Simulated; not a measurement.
Take Be5Pt (space group F-43m, No. 216; a = 5.9399 Å; a cell from a computed database, its experimental status unchecked) as the base. Axes: x, y, z lie along the cube axes.

Now apply this change: uniaxial strain ε_yy = −3.44 %, all other strain components held at zero; the atoms relax in the strained cell.

Levels (PAW): PBEsol (420 eV, scalar-relativistic without spin-orbit coupling); PBEsol+SOC (420 eV, spin-orbit coupling included).

The geometry is relaxed with PBEsol.

| Property | Value |
|---|---|
| PBEsol pressure | 6.7 GPa |
| PBEsol band gap | 0.11 eV |

With PBEsol+SOC at the same geometry, the pressure shrinks by 0.3 GPa to 6.4 GPa; the band gap changes from 0.11 eV to zero.

Single points use the geometry relaxed with PBEsol. The spin-orbit shifts are approximate. Spin-orbit coupling, missing from the scalar runs, can matter with Pt. Whether these cells are dynamically stable was not tested. Gaps under 0.05 eV, about the width of the smearing, are given as zero.
